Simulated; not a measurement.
# SnS2, response to strain

Take SnS$_{2}$ in the CdI2 type structure (space group P-3m1, No. 164; layered, stacked along the Cartesian z axis) as the base.

```yaml
crystal:
  lattice:
    - [3.66087, 0.00000, 0.00000]
    - [-1.83044, 3.17041, 0.00000]
    - [0.00000, 0.00000, 5.96417]
  atoms:
    - { symbol: Sn, position: [0.00000, 0.00000, 0.00000] }
    - { symbol: S, position: [0.33333, 0.66667, 0.24555] }
    - { symbol: S, position: [0.66667, 0.33333, 0.75445] }
```

Cartesian axes are those of the cell as printed.

Strains are applied to the cell and any free atomic positions relax; under biaxial strain the out-of-plane vector relaxes too; under stress the whole cell relaxes.

Method: r2SCAN+rVV10, scalar-relativistic without spin-orbit coupling.

Before the change:

- Band gap = 1.76 eV

Question: The aim is a band gap between 1.40 eV and 1.52 eV. Which of these changes reaches it?
(A) uniaxial strain ε_yy = −1.62 %
(B) biaxial strain +2.30 %, plane normal [001], relaxed out of plane
(C) uniaxial strain ε_zz = +3.14 %
(D) biaxial strain −4.10 %, plane normal [001], relaxed out of plane
(E) uniaxial stress, 8 GPa tension along x

Answer: B, biaxial strain +2.30 %, plane normal [001], relaxed out of plane. It gives 1.49 eV; uniaxial strain ε_zz = +3.14 % gives 1.87 eV; biaxial strain −4.10 %, plane normal [001], relaxed out of plane gives 1.68 eV; uniaxial strain ε_yy = −1.62 % gives 1.71 eV; uniaxial stress, 8 GPa tension along x gives 0.80 eV. Changes not listed may reach it too

Stability under load was not tested beyond the relaxation.
